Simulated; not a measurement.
We consider rock-salt TaC, described by r²SCAN (PAW).

A relaxed, unreconstructed slab of the (100) face has 12 atoms, two equal faces of 9.956 Å² each and an energy of -61182.1734 eV. A bulk cell of 4 atoms with the same orientation and in-plane k mesh has -20394.7289 eV. Energies are extrapolated to zero smearing.

Settings: plane-wave cutoff 500 eV, 14×14×1 k mesh (along the axes of the cell as run), Fermi–Dirac smearing 0.05 eV, scalar-relativistic PAW data made under PBE.

Worked out: γ = (E_slab − N E_bulk per atom)/2A = [-61182.1734 − 12 × (-20394.7289/4)]/(2 × 9.956) = 0.1011 eV/Å². With 16.022 J/m² per eV/Å² this is 1.62 J/m², or 1.01 eV per surface cell and face.
